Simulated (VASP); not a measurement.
## LiH: energy against volume

LiH (rock salt, Fm-3m, 7.856 Å³/atom and stress up to 0.03 GPa in the relaxed cell, cube axes along x, y and z) under an equal strain ε along all three axes. PBEsol in VASP (plane waves, PAW), 600 eV, 14×14×14 Γ-centred mesh, Gaussian smearing 0.05 eV; ions are relaxed, or left where forces stay under 0.02 eV/Å, within the symmetry of each cell. Against the start cell, which lies near the measured one, the relaxed cell differs by -7.5 % in volume; the values below rest on it.

Here V stands for volume and E for E less E0.

```
volume (Å³/atom)  E less E0 (meV/atom)  pressure (GPa)
----------------  --------------------  --------------
7.1700                               ?               ?
7.3941                            4.11            2.48
7.5078                            2.40            1.80
7.6227                            1.17            1.16
7.7388                            0.37            0.54
7.8561                            0.00           -0.03
7.9745                            0.06           -0.58
8.0941                            0.50           -1.10
8.2149                            1.33           -1.58
8.3369                            2.54           -2.04
```

Taking the third-order Birch-Murnaghan form, a cubic in V^(-2/3) for E over the 9 complete rows: With u = V^(-2/3) - 0.253, the rows have u = 0.010477, 0.007810, 0.005183, 0.002594, 0.000044, -0.002467, -0.004941, -0.007379, -0.009781. Least squares gives E = 0.002 + 58.70·u + 32169·u² - 34860·u³. Residuals (row less fit): 0.002, -0.006, 0.004, 0.000, -0.005, 0.007, -0.002, -0.004, 0.002; standard error 0.005 (degrees of freedom: 5). Its minimum lies at u = -0.000911, so V0 = (0.252089)^(-3/2) = 7.901. There d²E/du² = 64530 and d³E/du³ = -209200, so B0 = (4/9) × 7.901^(-7/3) × 64530 × 0.160218 = 37.0 GPa (the last factor turns the table's units into GPa), and B0' = 4 + (2/3) × 0.252089 × (-209200)/64530 = 3.5. B0' rests on the cubic coefficient alone and has a standard error of 0.1 from these residuals.

Problem. Estimate the missing E (V = 7.1700); what did the run itself give?

Solution. u = 0.015939, so E = 0.002 + 58.70 × 0.015939 + 32169 × 0.015939² - 34860 × 0.015939³ = 8.969 meV/atom. The calculation gives 8.98 meV/atom, 0.011 meV/atom above the prediction (0.1 % of the range of E in the table). The row lies outside the fitted rows, so this is an extrapolation. The scatter of the fitted rows lies at the last printed digit.

The pressure vanishes near 7.856 Å³/atom, but the fitted energy has its minimum at 7.901: the computed stress carries a Pulay error from the finite plane-wave basis, so the cell relaxed on it is slightly too small and the pressures in the table are too low. Other structures, which can take over under pressure, weren't tried. The same form fitted to the pressure column gives B0' = 3.4; series where the two differ by over 0.4 aren't shown. Rows are the converged runs of the series near zero and its far end, less any whose ions stayed unrelaxed beside relaxed ones; series whose fitted rows scatter by over a few per cent of the range, as at a crossing or softening among them, aren't shown in this form.
